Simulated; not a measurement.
# Step by step: energy of the reaction between neutral defects in AlN (wurtzite, P6₃mc)

Consider the energy of the reaction between neutral defects in AlN (wurtzite, P6₃mc). Reaction: cell B + Al (fcc) → cell A. A negative value means that the right-hand side lies lower.

A: a supercell of 72 sites of AlN (wurtzite, P6₃mc) with one added In atom, an interstitial that pushes neighbouring Al and N atoms off their sites. No host atom is missing; the displaced atoms and the sites they left are listed separately here: two empty Al sites amid 4 N; two empty N sites amid 4 Al; Al off the lattice sites (4 N at 1.86–2.24 Å); N off the lattice sites (4 Al at 1.86–2.12 Å and 1 In at 2.30 Å); Al off the lattice sites (4 N at 1.86–2.23 Å); N off the lattice sites (4 Al at 1.87–2.12 Å and 1 In at 2.30 Å) and more; the closest two of these centres are 0.8 Å apart, the farthest 4.7 Å; an odd number of electrons; spin state with PBE: net moment 1.0 μB a cell.

B: a supercell of 72 sites of AlN (wurtzite, P6₃mc) with In on an Al site (4 N at 2.10–2.13 Å); spin state with PBE: run without spin.

Setting: static, neutral cells (PAW) whose structures rest at the PBE level. The program runs with its PAW set soft_1. Other levels take these structures. The lattices are those relaxed with PBE, so at other levels the solids can be strained, which adds to the spread. Larger cells are relaxed from a start prepared with the learned potential CHGNet, on a coarser mesh till forces fall under 0.03 eV/Å, which some starts already meet. A dispersion term (D3(BJ), or D4 for r2SCAN) was computed beside these levels and is taken off wherever the name lacks it. Space groups of crystals are read within 0.01 Å. Spin-orbit coupling is left out. Spin states are those reached from the starting moments, not proven ground states. Cell B has symmetry P3m1 within 0.02 Å and got no random move, so less symmetric positions, which may lie lower, weren't tried.

Total energies of the cells in eV, at zero smearing width. They compare only within one column; the weights balance every element.

```csv
cell,atoms,weight,PBE,r2SCAN+D4
A: AlN:In_i (neighbours displaced),73,+1,-38858.95585,-39033.26395
B: AlN:In_Al,72,−1,-38330.06994,-38501.41220
Al (fcc),1,−1,-537.50448,-540.52651
```

PBE: (-38858.95585) − (-38330.06994) − (-537.50448) = 8.619 eV.

r2SCAN+D4: (-39033.26395) − (-38501.41220) − (-540.52651) = 8.675 eV.

What follows from the PBE value: Per mole of the reaction as written, 8.619 eV × 96.485 = 831.6 kJ.
